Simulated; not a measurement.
Consider a 40-atom cell of (Ga,Sc)2O3 started in the corundum structure, site fractions Ga 0.125, Sc 0.875, short-range order -0.14 in the first shell of the mixed sites (0 is random, a negative value favours unlike neighbours), space group C2 at the end. Its start:

```yaml
crystal:
  lattice:
    - [-0.00070, -6.15477, -4.75039]
    - [-5.32881, 3.07659, -4.75014]
    - [5.32984, 3.07799, -4.75039]
  atoms:
    - { symbol: Sc, position: [0.35604, 0.35624, 0.85663] }
    - { symbol: Sc, position: [0.35977, 0.85431, 0.35421] }
    - { symbol: Sc, position: [0.85345, 0.35987, 0.35434] }
    - { symbol: Sc, position: [0.85391, 0.85426, 0.85928] }
    - { symbol: Ga, position: [0.64044, 0.64668, 0.14325] }
    - { symbol: Sc, position: [0.64382, 0.14163, 0.64567] }
    - { symbol: Sc, position: [0.14632, 0.64732, 0.64594] }
    - { symbol: Sc, position: [0.14513, 0.14349, 0.14241] }
    - { symbol: Sc, position: [0.14566, 0.14013, 0.64655] }
    - { symbol: Sc, position: [0.14579, 0.64569, 0.14023] }
    - { symbol: Sc, position: [0.64337, 0.14376, 0.14396] }
    - { symbol: Sc, position: [0.64072, 0.64574, 0.64609] }
    - { symbol: Sc, position: [0.85406, 0.85268, 0.35368] }
    - { symbol: Sc, position: [0.85433, 0.35837, 0.85618] }
    - { symbol: Ga, position: [0.35675, 0.85332, 0.85956] }
    - { symbol: Sc, position: [0.35759, 0.35651, 0.35487] }
    - { symbol: O, position: [0.75005, 0.89808, 0.60158] }
    - { symbol: O, position: [0.74168, 0.41330, 0.10046] }
    - { symbol: O, position: [0.25332, 0.89857, 0.08937] }
    - { symbol: O, position: [0.25399, 0.39852, 0.60094] }
    - { symbol: O, position: [0.25129, 0.09877, 0.39873] }
    - { symbol: O, position: [0.25568, 0.60402, 0.89713] }
    - { symbol: O, position: [0.75164, 0.10193, 0.90033] }
    - { symbol: O, position: [0.74420, 0.60215, 0.39999] }
    - { symbol: O, position: [0.89906, 0.10148, 0.24601] }
    - { symbol: O, position: [0.89842, 0.60192, 0.74995] }
    - { symbol: O, position: [0.39954, 0.08670, 0.75832] }
    - { symbol: O, position: [0.41063, 0.60143, 0.24668] }
    - { symbol: O, position: [0.10001, 0.89785, 0.75580] }
    - { symbol: O, position: [0.10127, 0.40123, 0.24871] }
    - { symbol: O, position: [0.60287, 0.89598, 0.24432] }
    - { symbol: O, position: [0.59967, 0.39807, 0.74836] }
    - { symbol: O, position: [0.10368, 0.75000, 0.39632] }
    - { symbol: O, position: [0.09990, 0.25415, 0.89952] }
    - { symbol: O, position: [0.59058, 0.75000, 0.90942] }
    - { symbol: O, position: [0.60048, 0.24585, 0.40010] }
    - { symbol: O, position: [0.90095, 0.25000, 0.59905] }
    - { symbol: O, position: [0.89611, 0.74365, 0.10144] }
    - { symbol: O, position: [0.39924, 0.25000, 0.10076] }
    - { symbol: O, position: [0.39856, 0.75635, 0.60389] }
```

Level of theory: PBE (plane waves to 420 eV, PAW). No spin–orbit coupling; PBE gaps are too small against experiment. Its k-point mesh 3×3×3, Fermi–Dirac width 0.01 eV.

**Question.** Predict the alloy's volume, bond lengths and gap.

**Answer.** 
- volume per atom: 11.67 Å³
- O–Sc bonds: 2.138 Å on average, from 2.054 to 2.259 (84)
- Ga–O bonds: 2.078 Å on average, from 1.966 to 2.207 (12)
- PBE gap over the mesh and listed points off it: 4.11 eV
